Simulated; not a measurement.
**WC: response to strain**

Consider WC (space group P-6m2, No. 187; a = 2.922 Å, c = 2.846 Å; relaxed with 0.1 eV smearing). Axes: x lies along a and z along c of the hexagonal cell.

Strains are applied to the cell and any free atomic positions relax.

Calculations: plane-wave PAW DFT at the PBE level (unnamed code 420 eV), without spin-orbit coupling.

Notes on the quantities. energy relative to the base: free energy F; pressure: mean of the normal stresses, compression positive.

```csv
change,energy relative to the base,pressure,volume per atom
base,0 meV/atom,0.0 GPa,10.53 Å³
uniaxial strain ε_xx = −3.00 %,+22 meV/atom,12.0 GPa,10.21 Å³
uniaxial strain ε_xx = −2.50 %,+15 meV/atom,9.9 GPa,10.26 Å³
uniaxial strain ε_xx = −2.00 %,+9.7 meV/atom,7.8 GPa,10.32 Å³
uniaxial strain ε_xx = −1.00 %,+2.4 meV/atom,3.8 GPa,10.42 Å³
uniaxial strain ε_xx = −0.50 %,+0.6 meV/atom,…,10.47 Å³
uniaxial strain ε_xx = +0.50 %,+0.6 meV/atom,…,10.58 Å³
uniaxial strain ε_xx = +1.50 %,…,-5.2 GPa,10.68 Å³
uniaxial strain ε_xx = +2.50 %,+14 meV/atom,-8.4 GPa,10.79 Å³
uniaxial strain ε_xx = +3.00 %,+19 meV/atom,-10.0 GPa,10.84 Å³
```

Task: Some entries are withheld; estimate them.

Result: 
- uniaxial strain ε_xx = −0.50 %, pressure: 1.9 GPa
- uniaxial strain ε_xx = +0.50 %, pressure: -1.8 GPa
- uniaxial strain ε_xx = +1.50 %, energy relative to the base: +5.0 meV/atom

Whether these cells are dynamically stable was not tested. The final runs are not spin-polarised.
